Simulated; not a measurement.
Consider the following.

End structure of H on the 1x1 (100) surface of rock-salt YN (cut with top plane N + Y), one in a 2x2 cell, started at the site 'bridge N-Y (span 2.5 Å)':

```yaml
crystal:
  lattice:
    - [6.93821, 0.00000, 0.00000]
    - [0.00000, 6.93821, 0.00000]
    - [0.00000, 0.00000, 26.50000]
  atoms:
    - { symbol: N, position: [0.00000, 0.00000, 0.36517] }
    - { symbol: N, position: [0.00000, 0.50000, 0.36517] }
    - { symbol: N, position: [0.50000, 0.00000, 0.36517] }
    - { symbol: N, position: [0.50000, 0.50000, 0.36517] }
    - { symbol: Y, position: [0.25000, 0.25000, 0.36358] }
    - { symbol: Y, position: [0.25000, 0.75000, 0.36358] }
    - { symbol: Y, position: [0.75000, 0.25000, 0.36358] }
    - { symbol: Y, position: [0.75000, 0.75000, 0.36358] }
    - { symbol: N, position: [0.25000, 0.25000, 0.45255] }
    - { symbol: N, position: [0.25000, 0.75000, 0.45255] }
    - { symbol: N, position: [0.75000, 0.25000, 0.45255] }
    - { symbol: N, position: [0.75000, 0.75000, 0.45255] }
    - { symbol: Y, position: [0.00000, 0.00000, 0.45359] }
    - { symbol: Y, position: [0.00000, 0.50000, 0.45359] }
    - { symbol: Y, position: [0.50000, 0.00000, 0.45359] }
    - { symbol: Y, position: [0.50000, 0.50000, 0.45359] }
    - { symbol: N, position: [0.00134, 0.00134, 0.54839] }
    - { symbol: N, position: [0.00136, 0.49891, 0.54838] }
    - { symbol: N, position: [0.49891, 0.00136, 0.54838] }
    - { symbol: N, position: [0.49889, 0.49889, 0.54839] }
    - { symbol: Y, position: [0.25010, 0.25010, 0.54458] }
    - { symbol: Y, position: [0.25012, 0.75010, 0.54557] }
    - { symbol: Y, position: [0.75010, 0.25012, 0.54557] }
    - { symbol: Y, position: [0.75012, 0.75012, 0.54405] }
    - { symbol: N, position: [0.25020, 0.25020, 0.63993] }
    - { symbol: N, position: [0.25028, 0.75025, 0.63575] }
    - { symbol: N, position: [0.75025, 0.25028, 0.63575] }
    - { symbol: N, position: [0.75020, 0.75020, 0.63474] }
    - { symbol: Y, position: [0.99375, 0.99375, 0.63495] }
    - { symbol: Y, position: [0.99373, 0.50659, 0.63494] }
    - { symbol: Y, position: [0.50659, 0.99373, 0.63494] }
    - { symbol: Y, position: [0.50661, 0.50661, 0.63494] }
    - { symbol: H, position: [0.25022, 0.25022, 0.67927] }
```

Slab: 33 atoms, 7.2 Å thick at the start under the adsorbate (thin: gaps and levels are the slab's own); k 3x3x1, smearing 0.01 eV, dipole-corrected; 16 atoms held, the rest relaxed; symmetry of the start imposed; spin-polarised, no spin-orbit, no U, no dispersion correction. The slab shows no gap on its mesh. The starting moment vanished. At the end H is bonded to one N (1.04 Å), with the nearest Y 2.78 Å away. In PBE it is, or lies within 0.03 eV of, the lowest of the starts that converged.

A negative adsorption energy means that the adsorbate is more stable on the surface than in its reference.

Problem. What change of the step from the bottom to the top vacuum level, against the clean slab does PBE give?

Solution. -0.62 eV

Problem. Estimate the adsorption energy against ½ H2(g) that PBE returns for this input.

Solution. -0.23 eV

Problem. Estimate the work function of the top face that PBE returns for this input.

Solution. 1.49 eV
